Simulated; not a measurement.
Worked example: self-consistent single point of CdO2 (P-3m1, 3 atoms in the cell) in the unnamed code

Computed with LDA (PW92), default PAW files made with PBE (plane waves; the unnamed code).

The input file:

Unnamed-code input:
```yaml
# CdO2
crystal:
  lattice:
    - [3.476230, 0.000000, 0.000000]
    - [-1.738115, 3.010503, 0.000000]
    - [0.000000, 0.000000, 4.148080]
  atoms:
    - { symbol: Cd, position: [0.000000, 0.000000, 0.000000] }
    - { symbol: O, position: [0.666667, 0.333333, 0.755780] }
    - { symbol: O, position: [0.333333, 0.666667, 0.244220] }
kpoints:
  mp_grid: { grid: [14, 14, 11] }
hamiltonian:
  xc: lda
  pseudopotentials: { kind: paw }
scf:
  occupations: { method: gaussian, width: 0.0073 Ry }
output:
  forces: true
  eigenvalues: true
  stress: true
```

Output (repeated stretches shortened):

```
WARN the atoms were moved onto the symmetric positions of the space group found under crystal.symmetry.tolerance 1.0e-5 (fractional …
WARN basis.ecutwfc = 420 eV, the default
WARN dft: RAYON_NUM_THREADS=1 ignored (pool sized by the plan → 1); use --threads N
Pseudopotentials: kind: paw
Pseudopotential: Cd, paw, valence charge 20
Pseudopotential: O, paw, valence charge 6
Crystal: 3 atoms, lattice volume = 43.410 Å³
Basis set: ecut = 420 eV, 823 PW (Γ)
Bands: 20, of which v1, the nominal top of the filled ones, is band 16 counted from 1 (15 counted from 0)
Symmetry: 12 space group operations
Space group: P-3m1 (ITA 164), of the structure as read, at distance tolerance 3.5e-5 Å
k-points: 224 of 2156
PAW frozen core: Cd, regenerated for the run's functional, and the local potential with it
PAW frozen core: O, regenerated for the run's functional, and the local potential with it
Initial density: superposition of atomic densities (neutral atoms: chi_scale 0, normalization atom), corrected by the library's trained network
Initial wavefunctions: pseudopotential atomic-orbital guess
Eigensolver: davidson
Functional: x = slater, c = lda
SCF iter   1: F=—  HF=-9222.789680 eV  |F-HF|=—  |Δ(HF+E_count)|=         —  Δρ=1.75e-2  dr2=9.34e-2  ethr=1.77e-3  ⟨swp⟩=5.6  Hψ=18774  notcnv=0
all-band conjugate gradients solve this SCF's bands
preconditioner: auto → LDOS
SCF iter   2: F=—  HF=-9222.766620 eV  |F-HF|=—  |Δ(HF+E_count)|=   2.31e-2  Δρ=1.14e-2  dr2=2.31e-2  ethr=2.92e-4  ⟨swp⟩=2.1  Hψ=9599  notcnv=0
SCF iter   3: F=—  HF=-9222.760367 eV  |F-HF|=—  |Δ(HF+E_count)|=   6.25e-3  Δρ=2.97e-3  dr2=2.75e-3  ethr=7.23e-5  ⟨swp⟩=2.0  Hψ=7859  notcnv=0
SCF iter   4: F=—  HF=-9222.759808 eV  |F-HF|=—  |Δ(HF+E_count)|=   5.59e-4  Δρ=1.32e-3  dr2=6.13e-4  ethr=8.59e-6  ⟨swp⟩=2.6  Hψ=6705  notcnv=0
SCF iter   5: F=—  HF=-9222.759722 eV  |F-HF|=—  |Δ(HF+E_count)|=   8.63e-5  Δρ=6.22e-4  dr2=1.80e-4  ethr=1.91e-6  ⟨swp⟩=1.8  Hψ=5675  notcnv=0
SCF iter   6: F=—  HF=-9222.759680 eV  |F-HF|=—  |Δ(HF+E_count)|=   4.21e-5  Δρ=2.29e-4  dr2=3.25e-5  ethr=5.63e-7  ⟨swp⟩=2.7  Hψ=6229  notcnv=0
SCF iter   7: F=—  HF=-9222.759694 eV  |F-HF|=—  |Δ(HF+E_count)|=   1.39e-5  Δρ=4.23e-5  dr2=5.25e-7  ethr=1.02e-7  ⟨swp⟩=2.7  Hψ=6643  notcnv=0
SCF iter   8: F=-9222.759694 eV  HF=-9222.759694 eV  |F-HF|=1.18e-8  |Δ(HF+E_count)|=   7.86e-8  Δρ=8.44e-6  dr2=2.26e-8  ethr=3.13e-10  ⟨swp⟩=5.0  Hψ=18920  notcnv=0
SCF 1 converged in 8 iterations: F = -9222.759694 eV  dr2 = 2.26e-8
SCF converged after 8 iterations
Free energy (F): -9222.759694 eV
Harris-Foulkes:  -9222.759694 eV  (|F-HF|=1.18e-8)
Internal energy: -9222.734841 eV  (E = F + TS)
E sigma→0 (E₀):  -9222.747267 eV
Entropy (-TS):   -0.024853 eV (-8.284 meV/atom)
Fermi energy:    5.966357 eV
--- Per-component energies (eV) ---
  E_band       = -524.287173
  E_kinetic    = 839.029811
  E_local      = -4245.402154  (includes V_loc(G=0)·N_el)
  E_nonlocal   = 142.033350
  E_hartree    = 1875.556625
  E_xc         = -315.326550
  E_vxc        = -401.007882  (∫ρ·V_xc dr)
  E_paw        = -4237.922874  (= ΣΔE_a)
  E_vpaw       = -610.052461  (= ΣTr[D̂ρ^β])
  E_aug_tail   = 0.004673  (compensation charges beyond the density's cutoff)
  E_ewald      = -3281.668133
  E_core_change = 0.960412  (= ΣΔE_core)
  E_smearing   = -0.024853  (= −TS)
  E_closure    = 0.000000  (closes the sum)
  Σ components = -9222.759694   (vs F -9222.759694, Δ=0.00e0)
--- Forces (eV/Å), atoms counted from 1 ---
  atom   1  Cd     0.00000000     0.00000000     0.00000000
  atom   2  O      0.00000000    -0.00000000     0.49305577
  atom   3  O     -0.00000000     0.00000000    -0.49305577
  max |Σ_I F_I| component: 2.52e-29 eV/Å
--- Stress (GPa, compression-positive) ---
      -16.044364      -0.000000      -0.000000
        0.000000     -16.044364      -0.000000
       -0.000000       0.000000     -12.797955
  P = ⅓ Tr σ = -14.9622 GPa (-149.622 kbar)
  The stress holds the Pulay correction. Without it, at fixed plane waves, as pw.x and ABINIT print it: P = -15.7379 GPa
--- Band table (eV; the first three rows and the last of 224) ---
  k-point 0: bands = ["-94.3211", "-55.4558", "-55.4492", "-55.4492", "-10.9270", "-9.4428", "-1.2725", "-1.2725", "-0.8934", "-0.2768", "-0.2768", "3.7795", "5.0024", "5.0024", "5.9000", "5.9000", "5.9970", "9.1055", "14.2171", "19.3302"]
  k-point 1: bands = ["-94.3211", "-55.4558", "-55.4492", "-55.4492", "-10.9052", "-9.4703", "-1.2711", "-1.2711", "-0.8706", "-0.2785", "-0.2785", "3.7873", "4.9804", "4.9804", "5.8615", "5.9263", "5.9263", "9.2682", "14.1503", "19.3381"]
  k-point 2: bands = ["-94.3211", "-55.4559", "-55.4492", "-55.4492", "-10.8424", "-9.5485", "-1.2677", "-1.2677", "-0.8086", "-0.2831", "-0.2831", "3.8127", "4.9256", "4.9256", "5.5298", "5.9905", "5.9905", "9.6817", "13.9398", "19.3624"]
  k-point 223: bands = ["-94.3208", "-55.4551", "-55.4548", "-55.4537", "-10.0265", "-10.0043", "-0.7027", "-0.6834", "-0.2525", "-0.2176", "-0.1620", "2.5455", "3.3141", "3.4440", "3.9572", "6.2446", "6.3163", "13.7465", "14.9496", "17.0920"]
```

The run converged in 8 iterations.

The starting cell comes from a database of computed structures, without a prior relaxation at this level. It is a hypothetical layered CdI2-type structure without O–O bonds, not the known cadmium peroxide, which is cubic (pyrite-type) and holds O2 pairs. The run is not spin-polarised. The O 2p bands are left partly empty here, so a magnetic state could lie lower, and none was tried. With a pressure of about -15 GPa the cell is away from its equilibrium volume at this level. The unnamed code's pressure includes its estimate of the finite-basis (Pulay) stress. Without the estimate this run gives -15.74 GPa. The run gives no clean gap (levels at the Fermi energy touch, overlap or are partly filled at this smearing), which alone does not show that the compound is a metal.
